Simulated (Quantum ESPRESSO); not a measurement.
**Variants of one calculation on Bi₂AuO₅ (P4/ncc, 32 atoms in the cell)**

```xyz
32
Lattice="8.6128 0.0000 0.0000 0.0000 8.6128 0.0000 0.0000 0.0000 5.7393" Properties=species:S:1:pos:R:3 pbc="T T T"
Bi     3.0336     5.5792     1.4348
Bi     7.3400     7.3400     1.4348
Bi     5.5792     3.0336     1.4348
Bi     1.2728     1.2728     1.4348
Bi     1.2728     7.3400     4.3045
Bi     5.5792     5.5792     4.3045
Bi     7.3400     1.2728     4.3045
Bi     3.0336     3.0336     4.3045
Au     4.3064     0.0000     2.2914
Au     0.0000     4.3064     0.5782
Au     0.0000     4.3064     3.4479
Au     4.3064     0.0000     5.1611
O      0.6917     2.4569     3.5279
O      1.8495     4.9981     3.5279
O      7.9211     6.1559     3.5279
O      6.7633     3.6147     3.5279
O      4.9981     1.8495     5.0811
O      6.1559     7.9211     5.0811
O      3.6147     6.7633     5.0811
O      2.4569     0.6917     5.0811
O      3.6147     1.8495     2.2114
O      2.4569     7.9211     2.2114
O      4.9981     6.7633     2.2114
O      6.1559     0.6917     2.2114
O      7.9211     2.4569     0.6582
O      6.7633     4.9981     0.6582
O      0.6917     6.1559     0.6582
O      1.8495     3.6147     0.6582
O      4.3064     4.3064     0.0000
O      0.0000     0.0000     0.0000
O      0.0000     0.0000     2.8697
O      4.3064     4.3064     2.8697
```

Base run A: LDA (PW92), PseudoDojo standard norm-conserving (LDA) pseudopotentials run with Quantum ESPRESSO, self-consistent single point.

Its settings: ecutwfc = 85 Ry; occupations = smearing; smearing = marzari-vanderbilt; degauss = 0.0147 Ry; potentials = {Bi: Bi.upf, Au: Au.upf, O: O.upf}; K_POINTS = automatic 2 2 4 1 1 1; conv_thr = 1e-11 Ry.

The starting cell comes from a database of computed structures (which also holds hypothetical and non-ambient phases and stackings), without a prior relaxation at this level. Its lattice was rescaled by a random factor within 2.5 % of one. In the base run, with a pressure of about -4 GPa the cell is away from its equilibrium volume at this level. A gap is left out here, as mesh or smearing make it unsure.

ΔF is the free energy per atom less that of run A. 

Runs:
- B: ecutwfc: 85 Ry → 51 Ry
- C: degauss: 0.0147 Ry → 0.000146997 Ry
- D: ecutwfc: 85 Ry → 76 Ry
- E: nbnd: default → 158
- F: smearing: marzari-vanderbilt → fermi-dirac; degauss: 0.0147 Ry → 0.02205 Ry
- G: startingwfc: default → random
- H: mixing_beta: default → 0.5; mixing_mode: default → TF

```csv
run,ΔF (meV/atom),pressure (GPa),largest force (eV/Å)
A,0.00,-4.00,0.306
B,423.1,-32.55,0.304
C,-1.53,-4.00,0.302
D,1.99,-4.34,0.305
E,-1.53,-4.00,0.302
F,-45.6,-2.99,0.313
G,0.00,-4.00,0.306
H,0.00,-4.00,0.306
```

Run C against A: The free energy falls by 1.5 meV/atom, the pressure stays at -4.00 GPa and the largest force hardly changes (0.306 to 0.302 eV/Å).

Run E against A: The 158 bands just hold the cell's 316 electrons, so with no empty bands all stay full and the smearing has no effect. The result is that of run C, not a better converged one. The free energy falls by 1.5 meV/atom, the pressure stays at -4.00 GPa and the largest force moves little (0.306 to 0.302 eV/Å).
